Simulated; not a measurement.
# Amorphous Si₂₄Ge₂₄

A CHGNet melt-quench gave the starting glass, which DFT then relaxed. The hot cell started wider than the set density and was brought back towards it in steps. It is the lowest in DFT energy of 4 quenches. It is a model cell: composition and starting density were chosen by hand, and all elements were melted together. No dispersion term was used. It was annealed in between by ab initio MD, 81 steps of 2.0 fs from 935 K.

Method: PBE, scalar-relativistic without spin-orbit coupling (plane waves to 420 eV, PAW). Geometry, pressure, stress and energy are those of the PBE run. Its sampling: a 2×2×2 Γ-centred mesh; Fermi-Dirac width 0.05 eV; no spin polarisation. The levels at the Fermi energy are partly filled. A closed spacing in one fast-quenched cell at PBE doesn't show the material to be a metal.

```json
{
 "number_of_atoms_in_the_cell": "48",
 "Density (volume relaxed, without dispersion)": "3.92 g/cm³",
 "volume_per_atom": "21.34 Å³",
 "Pressure on a 2×2×2 Γ-centred mesh": "0.49 GPa",
 "Largest force and stress component on that mesh (the relaxation ran on one k-point at (1/4, 1/4, 1/4))": "0.27 eV/Å and 0.6 GPa",
 "Energy relative to germanium + silicon (lowest mix at this level among the phases computed, not always the ambient ones)": "0.276 eV/atom",
 "Gap on a 2×2×2 Γ-centred mesh (PBE)": "within the smearing (under twice its width)"
}
```

Neighbours within Si-Si 2.66 Å, Si-Ge 2.80 Å, Ge-Ge 2.85 Å count as bonded.

The mean coordination of Si is 4.08 (22 with 4, 2 with 5) and the mean coordination of Ge is 4.00 (2 with 3, 20 with 4, 2 with 5). The mean Si-Si bond comes out as 2.376 Å (spread 0.041 Å, 29 counted) and the mean Ge-Ge bond is 2.572 Å (spread 0.092 Å, 28 counted).

Its density started from a set value of 3.66 g/cm³. Cooling (nominally 100 K/ps over its main leg) ran many orders faster than in experiment, which tends to leave more defects and strain. A cell of this size samples the disorder only roughly. Volume and shape were free in the relaxation. Stress components on the final sampling reach 0.6 GPa. On a 2×2×2 Γ-centred mesh force components of up to 0.27 eV/Å stay, since the relaxation ran on one k-point at (1/4, 1/4, 1/4).
